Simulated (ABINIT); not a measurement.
A working ABINIT input for the (100) slab of Hf (cut from a parent of space group no. 194; 4 atoms in the cell) (DFT, PBE, plane waves, norm-conserving pseudopotentials (PseudoDojo nc-sr-05 PBE standard)):

```
# Hf, PseudoDojo nc-sr-05 PBE standard
pp_dirpath "./"
pseudos "Hf.upf"
acell 3*1.0 Angstrom
rprim
         3.1633290000    0.0000000000    0.0000000000
         0.0000000000    4.9991300000    0.0000000000
         0.0000000000    0.0000000000   16.6078000000
natom 4
ntypat 1
znucl 72
typat 1 1 1 1
xred
         0.2500000000    0.2500000000    0.4722540000
         0.2500000000    0.7500000000    0.3612760000
         0.7500000000    0.2500000000    0.6387240000
         0.7500000000    0.7500000000    0.5277460000
ecut 29 Ha
occopt 6
tsmear 0.1 eV
nband 31
kptopt 1
ngkpt 5 3 1
nshiftk 1
shiftk 0 0 0
nstep 60
toldfe 1.0e-09
diemac 10
prtwf 0
prtden 0
```

The run converged in 26 iterations: free energy E − TS -6135.70 eV; Fermi level (on the code's own zero) 1.25 eV; pressure averaged over the cell with its vacuum -3.15 GPa; largest force (vector length) 1.562 eV/Å. Each of these slips is then made, one at a time:

(1)
```diff
-nband 31
+nband 24
```

(2)
```diff
-tsmear 0.1 eV
+tsmear 0.1
```

(3)
```diff
-         0.0000000000    0.0000000000   16.6078000000
+         0.0000000000    0.0000000000    9.1078010000
-         0.2500000000    0.2500000000    0.4722540000
-         0.2500000000    0.7500000000    0.3612760000
-         0.7500000000    0.2500000000    0.6387240000
-         0.7500000000    0.7500000000    0.5277460000
+         0.2500000000    0.2500000000    0.4494060000
+         0.2500000000    0.7500000000    0.2470410000
+         0.7500000000    0.2500000000    0.7529590000
+         0.7500000000    0.7500000000    0.5505940000
```

### Question
What happens in each case?

### Answer

(1) Too few bands. The program stopped during the first SCF iteration, when it tried to fill the bands.
```
newocc:
The calling routine gives nelect=   0.48000000D+02
The lowest bound is  -0.22987172D+01, with nelect=  0.00000000D+00
The highest bound is   0.12148098D+00, with nelect=  0.48000000D+02
```

(2) An energy in the wrong unit. The run ended unconverged after 60 iterations.

(3) Too little vacuum between periodic images. The run converged in 13 iterations without an error; against the sound input the free energy goes down by 81.6 meV/atom and the largest force goes from 1.562 to 1.154 eV/Å.

The starting cell comes from a database of computed structures (which also holds hypothetical and non-ambient phases and stackings), without a prior relaxation at this level. The slab is cut from that crystal, and its faces are unrelaxed. Its lattice was rescaled in the plane by a random factor within 2.5 % of one. In the base run, forces exceed 1 eV/Å. Without a gap this mesh is coarse (it stands for a supercell whose shortest in-plane vector is 15 Å).

Left out of this page: 4 runs of the series outside the window shown, repeating another row's setting, or not comparable.
